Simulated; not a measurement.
Structure of liquid or glassy (it is in mid-quench) C₉₆ (periodic cell): The frame is taken from the quench, at a set temperature of 2025 K (mean kinetic temperature of the ramp that ends there 2193 K), run with the CHGNet potential and a short-range wall. The volume is set by the preparation, not predicted. It is a model cell: composition and starting density were chosen by hand, and all elements were melted together. Levels lie close to the Fermi energy in this frame, and no moments were tried. The stretch lasted under a few ps.

```
CELL_PARAMETERS angstrom
      9.18469     0.00000     0.00000
      0.00000     9.18469     0.00000
      0.00000     0.00000     9.18469
ATOMIC_POSITIONS crystal
  C  0.22177 0.81364 0.97700
  C  0.45026 0.20259 0.40668
  C  0.78537 0.70208 0.84683
  C  0.60174 0.96218 0.13962
  C  0.85973 0.51770 0.06204
  C  0.82119 0.80526 0.53482
  C  0.72621 0.35390 0.40282
  C  0.85655 0.42844 0.32937
  C  0.15448 0.88535 0.73665
  C  0.97978 0.46163 0.43186
  C  0.01077 0.82954 0.80442
  C  0.97578 0.59368 0.67893
  C  0.03863 0.92019 0.48826
  C  0.74205 0.09145 0.95861
  C  0.12608 0.70081 0.32534
  C  0.00265 0.20251 0.24794
  C  0.48906 0.05619 0.04784
  C  0.46822 0.34168 0.33130
  C  0.30057 0.04692 0.58226
  C  0.09718 0.02585 0.39184
  C  0.53258 0.79697 0.78943
  C  0.17952 0.50888 0.93640
  C  0.44699 0.52322 0.68938
  C  0.00705 0.93701 0.89886
  C  0.85435 0.12715 0.47729
  C  0.92704 0.72078 0.75591
  C  0.27103 0.85042 0.81820
  C  0.37682 0.50523 0.16090
  C  0.55350 0.70490 0.52274
  C  0.07866 0.90348 0.02279
  C  0.11730 0.17176 0.15506
  C  0.56725 0.97638 0.38899
  C  0.50512 0.57382 0.15246
  C  0.35304 0.11311 0.06098
  C  0.00659 0.72236 0.20190
  C  0.34821 0.42672 0.28962
  C  0.10599 0.42040 0.01945
  C  0.62983 0.86388 0.26677
  C  0.81765 0.84003 0.08107
  C  0.87004 0.22531 0.62766
  C  0.12716 0.60033 0.67773
  C  0.44192 0.61282 0.57555
  C  0.34874 0.42480 0.76971
  C  0.96645 0.07064 0.83353
  C  0.40049 0.91773 0.59705
  C  0.48719 0.70350 0.03410
  C  0.78367 0.53763 0.92912
  C  0.12500 0.53625 0.35360
  C  0.59833 0.41991 0.34593
  C  0.32793 0.64755 0.49098
  C  0.96854 0.42565 0.08747
  C  0.62353 0.51753 0.23436
  C  0.37028 0.77531 0.40137
  C  0.18603 0.98108 0.27195
  C  0.76585 0.80339 0.25175
  C  0.73129 0.77830 0.96486
  C  0.21781 0.48361 0.77074
  C  0.05578 0.76517 0.47132
  C  0.72584 0.19418 0.41345
  C  0.82911 0.11695 0.84104
  C  0.66341 0.32537 0.80419
  C  0.76176 0.22416 0.73563
  C  0.30403 0.22947 0.97670
  C  0.66127 0.71989 0.73036
  C  0.31119 0.72671 0.03836
  C  0.57566 0.78251 0.95251
  C  0.49117 0.84627 0.47693
  C  0.91061 0.70493 0.44162
  C  0.26986 0.56994 0.05479
  C  0.68321 0.47646 0.80756
  C  0.97497 0.83554 0.10485
  C  0.17758 0.66869 0.55542
  C  0.00436 0.24408 0.62740
  C  0.91497 0.56470 0.53715
  C  0.87235 0.93287 0.48134
  C  0.86436 0.68429 0.28523
  C  0.99996 0.15922 0.41446
  C  0.70241 0.74190 0.58018
  C  0.25687 0.82002 0.32085
  C  0.58513 0.11097 0.42274
  C  0.57755 0.56530 0.74997
  C  0.20541 0.32560 0.46521
  C  0.23903 0.44001 0.37774
  C  0.53723 0.25027 0.85762
  C  0.05784 0.13175 0.73862
  C  0.58096 0.13388 0.94179
  C  0.06597 0.29692 0.49804
  C  0.30589 0.18496 0.48385
  C  0.22810 0.05949 0.15104
  C  0.92328 0.32988 0.22508
  C  0.39682 0.32539 0.87179
  C  0.74270 0.00323 0.08331
  C  0.41118 0.87491 0.75501
  C  0.17581 0.02317 0.68168
  C  0.16441 0.28661 0.02776
  C  0.78702 0.56266 0.22005
```

Calculation: PBE, scalar-relativistic without spin-orbit coupling (plane waves to 420 eV, PAW). Sampling: one k-point at (1/4, 1/4, 1/4); Fermi-Dirac width 0.1 eV; no spin polarisation. One k-point is coarse where levels lie close to the Fermi energy, as here: forces can move by some tenths of an eV/Å on a denser mesh.

### Question
What static pressure (without the ions' kinetic part) does the frame have on this sampling and cutoff?

### Answer
113.3 kbar

### Question
What forces act on the atoms?

### Answer

| atom | Fx | Fy | Fz |
|---|---|---|---|
| C1 | -2.80 | 6.26 | -5.19 |
| C2 | -1.58 | 1.98 | 2.01 |
| C3 | 0.81 | -0.34 | -2.79 |
| C4 | -0.31 | 2.52 | -1.88 |
| C5 | -3.76 | 1.66 | 0.26 |
| C6 | 1.19 | 2.07 | -3.05 |
| C7 | -0.10 | -1.80 | -1.53 |
| C8 | -0.66 | -1.53 | -0.87 |
| C9 | -2.34 | -1.19 | 1.94 |
| C10 | 2.03 | -0.25 | 0.67 |
| C11 | 1.90 | -2.35 | -4.89 |
| C12 | -2.78 | 0.89 | -1.13 |
| C13 | -2.71 | 0.57 | -2.61 |
| C14 | -5.15 | -0.28 | 0.95 |
| C15 | 0.10 | 2.12 | -3.51 |
| C16 | -1.45 | 1.96 | 1.53 |
| C17 | 4.55 | -0.50 | 0.75 |
| C18 | -0.02 | -2.35 | 3.45 |
| C19 | -0.30 | 0.34 | 0.59 |
| C20 | -0.33 | -0.83 | 0.03 |
| C21 | 2.62 | 1.49 | 5.18 |
| C22 | 3.05 | 4.36 | -2.57 |
| C23 | 2.05 | -1.87 | 1.94 |
| C24 | -0.73 | 3.69 | -0.81 |
| C25 | -0.86 | -1.81 | 0.35 |
| C26 | -2.38 | -1.07 | 3.00 |
| C27 | 1.29 | 0.14 | 4.87 |
| C28 | -4.09 | 0.28 | 0.12 |
| C29 | 5.95 | 2.30 | -0.05 |
| C30 | 5.00 | -2.77 | 0.30 |
| C31 | 1.53 | 2.99 | -4.53 |
| C32 | 0.02 | -12.48 | -0.32 |
| C33 | 3.23 | 2.55 | -2.81 |
| C34 | -2.51 | -1.91 | 0.84 |
| C35 | 0.02 | 1.27 | 2.59 |
| C36 | 4.81 | -0.48 | -4.03 |
| C37 | -5.09 | -5.68 | 1.67 |
| C38 | 0.78 | 4.56 | 0.44 |
| C39 | -2.00 | 3.25 | 3.17 |
| C40 | -8.42 | -1.34 | -2.65 |
| C41 | 4.96 | -5.40 | 0.41 |
| C42 | -0.64 | 0.32 | -2.14 |
| C43 | 2.82 | 0.91 | -2.01 |
| C44 | 0.37 | 0.18 | 0.37 |
| C45 | -0.58 | 2.94 | 1.34 |
| C46 | -4.90 | -2.12 | 4.32 |
| C47 | -1.17 | 2.34 | -4.41 |
| C48 | -2.55 | 0.52 | 0.89 |
| C49 | 1.01 | -2.32 | -2.15 |
| C50 | -3.86 | 3.64 | 0.20 |
| C51 | 0.51 | -2.61 | 3.36 |
| C52 | 1.66 | 4.11 | -0.55 |
| C53 | -2.86 | -0.36 | -0.82 |
| C54 | 3.15 | -3.87 | 4.47 |
| C55 | -1.48 | 0.91 | -3.90 |
| C56 | 0.56 | 0.35 | 1.01 |
| C57 | -5.97 | 5.36 | 2.19 |
| C58 | 4.63 | -2.34 | -2.18 |
| C59 | -2.39 | 0.81 | 0.39 |
| C60 | -4.26 | 2.00 | 0.35 |
| C61 | 0.10 | -2.94 | -2.79 |
| C62 | 2.27 | -0.61 | 2.85 |
| C63 | -0.49 | 4.52 | -1.86 |
| C64 | -1.14 | -1.92 | 1.19 |
| C65 | 6.27 | -7.10 | 2.36 |
| C66 | 0.87 | 0.76 | -2.03 |
| C67 | -2.54 | 4.39 | -0.89 |
| C68 | -2.36 | -3.59 | 4.98 |
| C69 | 0.56 | 2.46 | -0.31 |
| C70 | 1.37 | -0.36 | 4.30 |
| C71 | 0.58 | -3.52 | 2.88 |
| C72 | 0.62 | 0.05 | -0.48 |
| C73 | 7.80 | 0.49 | 5.79 |
| C74 | 1.36 | -0.09 | 0.68 |
| C75 | 3.14 | 5.78 | 2.87 |
| C76 | 0.48 | 3.60 | 0.36 |
| C77 | 1.94 | 0.05 | -5.90 |
| C78 | -7.77 | -4.00 | 1.63 |
| C79 | -2.82 | 0.17 | -2.44 |
| C80 | 1.11 | 7.50 | -0.21 |
| C81 | 3.53 | -0.14 | 0.48 |
| C82 | 5.56 | -6.12 | 1.91 |
| C83 | -4.14 | -0.50 | 0.13 |
| C84 | 0.04 | 2.50 | 1.25 |
| C85 | 4.26 | 0.74 | -4.54 |
| C86 | 1.20 | -1.94 | 2.23 |
| C87 | -4.55 | 1.33 | -1.59 |
| C88 | 2.58 | 0.57 | -0.96 |
| C89 | -1.52 | 2.96 | 0.65 |
| C90 | 3.07 | 0.94 | -4.31 |
| C91 | 0.52 | -5.78 | 2.41 |
| C92 | 0.08 | -2.69 | -1.30 |
| C93 | -0.92 | -1.73 | -3.74 |
| C94 | -1.16 | 4.35 | -2.12 |
| C95 | 1.08 | -6.39 | 3.32 |
| C96 | -0.59 | -5.56 | 0.64 |
(forces in eV/Å)
